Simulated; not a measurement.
# ZnSiP2: response to strain

Take ZnSiP$_{2}$ in the chalcopyrite structure (space group I-42d, No. 122) as the base.

```xyz
8
Lattice="-2.6532 2.6532 5.1899 2.6532 -2.6532 5.1899 2.6532 2.6532 -5.1899" Properties=species:S:1:pos:R:3 pbc="T T T"
Zn     0.0000     0.0000     0.0000
Zn     0.0000     2.6532     2.5949
Si     0.0000     0.0000     5.1899
Si     2.6532     0.0000     2.5949
P      1.2580     1.3266     6.4874
P      1.3266    -1.2580     3.8924
P      1.3952     1.3266     1.2975
P      1.3266     3.9112    -1.2975
```

Cartesian axes are those of the cell as printed.

Strains are applied to the cell and any free atomic positions relax.

Level of theory: LDA, PAW, 420 eV (spin-orbit coupling left out).

Notes on the quantities. energy relative to the base: free energy F.

```tsv
uniaxial strain ε_zz (%)	energy relative to the base (meV/atom)
0	0.0
0.75	?
1.5	1.9
2.25	4.3
3	7.5
```

Task: Fit ΔE = Aε² + Bε³ (ε in %) to the rows shown and predict the withheld row.

Result: Least squares on the printed values gives A = 0.878 and B = -0.014 meV/atom (largest residual 0.0 meV/atom); this predicts 0.5 meV/atom, and the run gives 0.5 meV/atom, in agreement.

Whether these cells are dynamically stable was not tested.
